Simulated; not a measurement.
A periodic model of amorphous Zr15O31 on silicon (001): The frame is taken from a snapshot of dynamics held at 300 K (mean kinetic temperature of the stretch 310 K), run with the CHGNet potential and a short-range wall. O atoms were pushed apart under 1.9 Å during the dynamics, to hinder bonds among them. The film was packed at a set density and make-up, and crystal atoms are held in the hot stages. The stretch lasted under a few ps.

```
CELL_PARAMETERS angstrom
      7.73575     0.00000     0.00000
      0.00000     7.73575     0.00000
      0.00000     0.00000    23.79632
ATOMIC_POSITIONS crystal
  Si 0.92289 0.99077 0.01703
  Si 0.04490 0.50291 0.01928
  Si 0.61198 0.98785 0.02424
  Si 0.47160 0.46773 0.02084
  Si 0.98749 0.24130 0.06864
  Si 0.00341 0.74746 0.06545
  Si 0.48927 0.23116 0.06902
  Si 0.51356 0.72937 0.06855
  Si 0.25000 0.25000 0.12754
  Si 0.25000 0.75000 0.12754
  Si 0.75000 0.25000 0.12754
  Si 0.75000 0.75000 0.12754
  Si 0.25000 0.00000 0.18501
  Si 0.25000 0.50000 0.18501
  Si 0.75000 0.00000 0.18501
  Si 0.75000 0.50000 0.18501
  Si 0.00000 0.00000 0.24247
  Si 0.00000 0.50000 0.24247
  Si 0.50000 0.00000 0.24247
  Si 0.50000 0.50000 0.24247
  Si 0.00000 0.25000 0.29994
  Si 0.00000 0.75000 0.29994
  Si 0.50000 0.25000 0.29994
  Si 0.50000 0.75000 0.29994
  Si 0.25000 0.25000 0.35741
  Si 0.25000 0.75000 0.35741
  Si 0.75000 0.25000 0.35741
  Si 0.75000 0.75000 0.35741
  Si 0.22662 0.00387 0.41350
  Si 0.25060 0.49696 0.42035
  Si 0.72050 0.99159 0.41338
  Si 0.74508 0.48967 0.41745
  Si 0.97109 0.98078 0.46138
  Si 0.98865 0.53489 0.47325
  Si 0.48954 0.02861 0.47622
  Si 0.49012 0.46396 0.46773
  Zr 0.38220 0.34220 0.76066
  Zr 0.49572 0.98224 0.91782
  Zr 0.92404 0.95632 0.90263
  Zr 0.14938 0.04959 0.68959
  Zr 0.15607 0.54659 0.68458
  Zr 0.51833 0.61182 0.87983
  Zr 0.94530 0.65302 0.79016
  Zr 0.78786 0.25833 0.54035
  Zr 0.45099 0.73349 0.58809
  Zr 0.67727 0.45811 0.67524
  Zr 0.73382 0.04249 0.69536
  Zr 0.43708 0.84567 0.75456
  Zr 0.78219 0.33103 0.91562
  Zr 0.92919 0.76930 0.57616
  Zr 0.20337 0.32963 0.92138
  O  0.95341 0.15417 0.72814
  O  0.71016 0.80499 0.91501
  O  0.74261 0.24882 0.62679
  O  0.15745 0.48716 0.77244
  O  0.99818 0.75147 0.48779
  O  0.99984 0.22361 0.88128
  O  0.89615 0.55781 0.70333
  O  0.70177 0.83239 0.75196
  O  0.25903 0.48024 0.99495
  O  0.69486 0.10327 0.87624
  O  0.96468 0.45452 0.54073
  O  0.59158 0.46515 0.95705
  O  0.24903 0.30017 0.67463
  O  0.76036 0.52799 0.83312
  O  0.41741 0.82783 0.84532
  O  0.93645 0.94938 0.64062
  O  0.98093 0.48444 0.94871
  O  0.17902 0.68805 0.60778
  O  0.52310 0.25285 0.49544
  O  0.49251 0.55881 0.52925
  O  0.18757 0.79436 0.71959
  O  0.48436 0.94134 0.67064
  O  0.38711 0.38098 0.85392
  O  0.03036 0.83880 0.83498
  O  0.70427 0.66029 0.61193
  O  0.49907 0.93019 0.53744
  O  0.61819 0.26096 0.73564
  O  0.25632 0.07432 0.92951
  O  0.91573 0.02420 0.53367
  O  0.45329 0.56382 0.71503
  O  0.30565 0.08871 0.76391
```

Computed with PBE, scalar-relativistic without spin-orbit coupling (plane waves to 420 eV, PAW). Sampling: a 2×2×1 Γ-centred mesh; Fermi-Dirac width 0.05 eV; no spin polarisation.

**Question.** What static pressure (without the ions' kinetic part) does the frame have on this sampling and cutoff?

**Answer.** -0.91 GPa

**Question.** Predict the force on each atom.

**Answer.** 
| atom | Fx | Fy | Fz |
|---|---|---|---|
| Si1 | -0.29 | 0.73 | -0.47 |
| Si2 | -0.22 | -1.31 | -1.00 |
| Si3 | -0.21 | 0.26 | -0.17 |
| Si4 | 0.67 | 2.07 | -1.79 |
| Si5 | 0.80 | 0.23 | 0.23 |
| Si6 | -0.23 | 0.90 | 1.96 |
| Si7 | 1.33 | -1.85 | 1.53 |
| Si8 | -0.84 | 0.45 | 0.35 |
| Si9 | -0.84 | -0.31 | 0.00 |
| Si10 | 0.43 | -0.11 | -0.60 |
| Si11 | -0.81 | 0.59 | 0.15 |
| Si12 | 0.73 | -0.87 | 0.08 |
| Si13 | 0.01 | 0.08 | 0.01 |
| Si14 | 0.05 | 0.05 | -0.10 |
| Si15 | 0.01 | 0.05 | -0.17 |
| Si16 | 0.12 | 0.02 | 0.15 |
| Si17 | 0.07 | -0.01 | 0.01 |
| Si18 | -0.19 | -0.08 | -0.02 |
| Si19 | -0.10 | -0.09 | 0.02 |
| Si20 | -0.06 | 0.03 | -0.03 |
| Si21 | 0.06 | 0.03 | 0.09 |
| Si22 | 0.06 | -0.03 | 0.18 |
| Si23 | 0.04 | 0.15 | -0.01 |
| Si24 | 0.04 | -0.19 | -0.09 |
| Si25 | -0.22 | 0.43 | 0.17 |
| Si26 | 0.22 | -0.26 | 0.47 |
| Si27 | -0.17 | -0.43 | 0.07 |
| Si28 | -0.58 | -0.87 | -0.10 |
| Si29 | 1.19 | -0.01 | 0.80 |
| Si30 | -2.01 | 0.04 | -1.36 |
| Si31 | 0.27 | 0.59 | -0.34 |
| Si32 | 0.30 | 0.55 | -0.28 |
| Si33 | -0.41 | 0.18 | 1.09 |
| Si34 | 0.56 | -0.88 | -0.98 |
| Si35 | -0.86 | 1.25 | -1.21 |
| Si36 | 1.43 | -1.01 | 0.78 |
| Zr37 | -1.36 | -0.92 | 2.24 |
| Zr38 | -0.01 | 0.10 | -0.49 |
| Zr39 | -0.70 | 0.46 | -1.22 |
| Zr40 | -0.51 | 1.21 | 0.87 |
| Zr41 | 0.71 | -0.26 | -0.53 |
| Zr42 | 1.70 | 0.38 | -1.36 |
| Zr43 | -1.12 | -0.89 | -0.48 |
| Zr44 | -0.57 | 0.22 | -0.53 |
| Zr45 | -0.48 | -0.54 | 0.96 |
| Zr46 | -0.40 | 0.61 | -0.16 |
| Zr47 | 0.88 | 0.10 | -0.13 |
| Zr48 | -0.57 | -0.92 | 0.95 |
| Zr49 | -0.83 | 0.12 | -1.69 |
| Zr50 | 0.75 | 0.02 | 1.39 |
| Zr51 | 0.54 | -2.34 | -2.32 |
| O52 | 0.14 | -1.13 | -0.47 |
| O53 | 0.29 | -0.98 | -0.30 |
| O54 | -0.38 | 0.29 | -0.59 |
| O55 | -0.79 | 0.78 | 0.24 |
| O56 | -0.41 | 0.26 | 0.96 |
| O57 | 0.62 | -0.08 | 0.00 |
| O58 | 0.13 | 0.19 | 0.00 |
| O59 | 0.57 | 0.75 | -0.07 |
| O60 | 0.63 | -0.07 | 0.28 |
| O61 | 0.38 | 0.94 | 0.70 |
| O62 | -0.19 | 0.77 | -0.33 |
| O63 | -1.69 | 0.03 | 1.54 |
| O64 | 0.06 | -0.27 | 0.21 |
| O65 | 0.03 | -0.11 | 1.19 |
| O66 | 0.37 | -0.53 | -0.67 |
| O67 | -0.06 | -0.52 | 0.15 |
| O68 | 0.32 | 0.22 | 1.22 |
| O69 | 0.42 | 0.73 | -0.96 |
| O70 | 0.35 | -1.17 | 0.15 |
| O71 | -0.40 | 0.54 | 0.25 |
| O72 | -0.23 | 0.24 | 0.22 |
| O73 | -0.24 | -0.25 | -0.43 |
| O74 | -0.38 | 0.52 | 0.83 |
| O75 | -0.15 | 0.01 | 0.97 |
| O76 | 0.28 | 0.47 | -0.34 |
| O77 | 0.15 | 0.52 | -0.10 |
| O78 | 0.48 | -0.03 | -1.08 |
| O79 | -0.17 | 0.86 | 0.52 |
| O80 | 0.48 | -0.66 | -0.51 |
| O81 | 0.53 | 0.83 | -0.12 |
| O82 | 0.50 | -0.85 | -0.40 |
(forces in eV/Å)
